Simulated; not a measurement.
The reference is ZrO$_{2}$ (space group P2_1/c, No. 14; a = 5.1893 Å, b = 5.2418 Å, c = 5.3790 Å, α = 90.00°, β = 99.67°, γ = 90.00°).

Level of theory: PBE, PAW, cutoff 420 eV, scalar-relativistic without spin-orbit coupling, earlier PAW set.

One change was made to it. Results:

```tsv
quantity	base	after
band gap	3.66 eV	0.87 eV
volume per atom	12.02 Å³	13.73 Å³
smallest direct gap	3.72 eV	0.91 eV
gap character	indirect, Γ → Y₂	indirect, B–Γ (75 % along) → k = (0.167, 0, 0.200) in the run's primitive reciprocal basis
```

### Question
Name the change that was made.
A) Zr → Ti
B) O → F
C) Zr → Hf

### Answer
B, O → F. For comparison, the band gap in the other runs: Zr → Hf gives 4.04 eV; Zr → Ti gives 2.38 eV.

Spin-orbit coupling, missing from the scalar runs, can matter with Hf. No phonon test of stability was made. As relaxed here, ZrF2 is a hypothetical phase, not in the database extracts checked. The final runs are not spin-polarised. This is not the structure that TiO2 has at room temperature and ambient pressure.
